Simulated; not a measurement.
Cell of MgTe/HgSe zinc blende (001) superlattice Hg6Mg6Se5Te7 on MgTe, with like interfaces (MgTe held in this type, which need not be the stable form), relaxed at this level with a, b, angles of the cell held:

```
CELL_PARAMETERS angstrom
      4.60327     0.00000     0.00000
      0.00000     4.60327     0.00000
      0.00000     0.00000    37.65435
ATOMIC_POSITIONS crystal
  Mg 0.00000 0.00000 0.04112
  Te 0.50000 0.00000 0.08431
  Mg 0.50000 0.50000 0.12746
  Te 0.00000 0.50000 0.17068
  Mg 0.00000 0.00000 0.21387
  Te 0.50000 0.00000 0.25708
  Mg 0.50000 0.50000 0.30029
  Te 0.00000 0.50000 0.34347
  Mg 0.00000 0.00000 0.38669
  Te 0.50000 0.00000 0.42985
  Mg 0.50000 0.50000 0.47304
  Te 0.00000 0.50000 0.51578
  Hg 0.00000 0.00000 0.56089
  Se 0.50000 0.00000 0.60047
  Hg 0.50000 0.50000 0.63972
  Se 0.00000 0.50000 0.67879
  Hg 0.00000 0.00000 0.71795
  Se 0.50000 0.00000 0.75708
  Hg 0.50000 0.50000 0.79620
  Se 0.00000 0.50000 0.83536
  Hg 0.00000 0.00000 0.87444
  Se 0.50000 0.00000 0.91368
  Hg 0.50000 0.50000 0.95326
  Te 0.00000 0.50000 0.99837
```

Calculation: PBE (plane waves to 420 eV, PAW). Scalar-relativistic, without spin–orbit coupling. Its k-point mesh 7×7×1, Fermi–Dirac width 0.01 eV.

### Question
Give the plane-averaged electrostatic potential energy of an electron along the normal (the smooth PAW potential), about its mean over the cell, at points some 0.6 to 0.7 Å apart. Points this sparse miss the tops of some peaks and the bottoms of some troughs, so differences in height between like layers come largely from the sampling.

### Answer
| z (Å) | V (eV) |
|---|---|
| 0.000 | 2.97 |
| 0.588 | 0.10 |
| 1.324 | -1.33 |
| 1.912 | -0.51 |
| 2.500 | 0.12 |
| 3.236 | 2.84 |
| 3.824 | 0.13 |
| 4.413 | -0.38 |
| 5.148 | -0.60 |
| 5.736 | 0.11 |
| 6.325 | 2.74 |
| 7.060 | 0.15 |
| 7.649 | -0.28 |
| 8.237 | -1.49 |
| 8.972 | 0.11 |
| 9.561 | 2.68 |
| 10.149 | 0.71 |
| 10.737 | 0.40 |
| 11.473 | -1.57 |
| 12.061 | 0.33 |
| 12.650 | 1.82 |
| 13.385 | 0.80 |
| 13.973 | 0.43 |
| 14.562 | -1.92 |
| 15.297 | 0.35 |
| 15.885 | 1.72 |
| 16.474 | 1.80 |
| 17.209 | 0.45 |
| 17.798 | -1.92 |
| 18.386 | 0.31 |
| 19.121 | 1.77 |
| 19.710 | 2.06 |
| 20.298 | 0.05 |
| 21.033 | -2.23 |
| 21.622 | -1.17 |
| 22.210 | 0.56 |
| 22.946 | 0.64 |
| 23.534 | -0.98 |
| 24.122 | -2.19 |
| 24.858 | -0.33 |
| 25.446 | 0.81 |
| 26.034 | 0.40 |
| 26.770 | -1.88 |
| 27.358 | -1.73 |
| 27.947 | 0.17 |
| 28.535 | 0.83 |
| 29.270 | -0.52 |
| 29.859 | -2.13 |
| 30.447 | -1.27 |
| 31.183 | 0.71 |
| 31.771 | 0.65 |
| 32.359 | -0.97 |
| 33.095 | -2.07 |
| 33.683 | -0.34 |
| 34.271 | 0.80 |
| 35.007 | 0.10 |
| 35.595 | -1.85 |
| 36.183 | -1.86 |
| 36.919 | 0.35 |
| 37.507 | 2.97 |
